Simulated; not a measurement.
For TiSi (model structure, started from the CsCl type, Pm-3m, No. 221, 2 atoms in the cell), LDA (PAW) gives:

| Item | Result |
|---|---|
| equilibrium lattice constant a | 3.053 Å |
| cohesive energy | 6.23 eV/atom |

Problem. What does r²SCAN+rVV10 (plane waves, PAW) give for the same quantities?

Solution. 
- lattice constant a: 3.094 Å (increases by 1.3 %)
- cohesive energy: 5.11 eV/atom (drops by 1.12 eV/atom)

Changes are worked out from the printed values.

Unless a cell is named, each level is at its own relaxed cell (LDA 14.22, r²SCAN+rVV10 14.80 Å³/atom).

The crystal itself was run without spin with LDA, r²SCAN+rVV10; a magnetic state was not tried in these runs. Cohesive energies are counted from spin-polarised free atoms. The Ti atom ended with a site moment of about 3.3 μB and fractional occupations with LDA, and of 4.0 μB with r²SCAN+rVV10, whereas the real atom's ground state is a triplet (2 μB), so part of the change in cohesive energy may come from the atom's state.

The program's density-functional and Hartree–Fock values are scalar-relativistic unless marked +SOC, with PAW data made under PBE.

A model structure was made by putting elements into a prototype or built by hand; it is no filed structure, need not be a known phase, and can be a saddle point held by its symmetry.
